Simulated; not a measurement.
**What pressure 60 GPa does to Yb**

Take Yb in the fcc (Cu type) structure (space group Fm-3m, No. 225; a = 5.068 Å) as the base.

It is then changed as follows: cell and atoms relaxed at a pressure of 60 GPa.

All numbers come from an electronic-structure code, PBEsol, PAW, cutoff 420 eV, spin-orbit coupling left out. Γ-centred 16×16×16 mesh, Fermi–Dirac width 0.05 eV.

The density increases by 9.75 g/cm³, from 8.83 g/cm³ to 18.58 g/cm³ and the shortest interatomic distance shrinks by 1.4876 bohr to 5.285 bohr. The band gap is still zero.

The state of the 4f shell was not checked for lower solutions. Load acts through the strain it causes; cell and atoms are relaxed under it. Stability against distortions was not tested. Competing high-pressure phases were not computed. Starting moments died away, wholly or in part, for the base; another magnetic solution may exist. All final runs are without spin polarisation.
